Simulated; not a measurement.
Effect of uniaxial stress, 2 GPa compression along z on Ni

Consider Ni in the fcc (Cu type) structure (space group Fm-3m, No. 225; a = 3.5210 Å; ferromagnetic; relaxed with 0.1 eV smearing). Axes: x, y, z lie along the cube axes.

It is then changed as follows: uniaxial stress, 2 GPa compression along z, with the cell and atoms free to relax against it.

The values are results of Kohn–Sham DFT with the PBE functional, run with PAW and 420 eV plane waves, no spin-orbit coupling, earlier PAW set, not measurements. k-mesh 32×32×32 (Γ-centred); smearing 0.1 eV (Fermi–Dirac).

```json
[
 {"quantity": "volume per atom", "base": "10.91 Å³", "changed": "10.88 Å³", "shift": "-0.036 Å³"},
 {"quantity": "space group", "base": "Fm-3m (No. 225)", "changed": "I4/mmm (No. 139)", "shift": "–"},
 {"quantity": "shortest interatomic distance", "base": "2.490 Å", "changed": "2.480 Å", "shift": "-0.010 Å"},
 {"quantity": "energy relative to the base (free energy F)", "base": "0 meV/atom", "changed": "+0.9 meV/atom", "shift": "+0.9 meV/atom"},
 {"quantity": "band gap", "base": "zero", "changed": "zero", "shift": "–"},
 {"quantity": "magnetic state", "base": "ferromagnetic", "changed": "ferromagnetic", "shift": "–"},
 {"quantity": "largest site moment", "base": "0.67 μB", "changed": "0.66 μB", "shift": "-0.001 μB"},
 {"quantity": "strain response (xx, yy, zz)", "base": "–", "changed": "(+0.49, +0.49, −1.29) %", "shift": "–"},
 {"quantity": "secant Young's modulus along z", "base": "–", "changed": "160 GPa", "shift": "–"},
 {"quantity": "mean lateral Poisson ratio", "base": "–", "changed": "0.38", "shift": "–"}
]
```

Final structure:

```
Ni
1.0
    0.00000     1.76907     1.73780
    1.76907     0.00000     1.73780
    1.76907     1.76907     0.00000
Ni
1
Direct
  0.00000   0.00000   0.00000
```

Other magnetic orders, which the real material may have, were not ruled out. Beyond what the load breaks, stability against distortions was not tested.
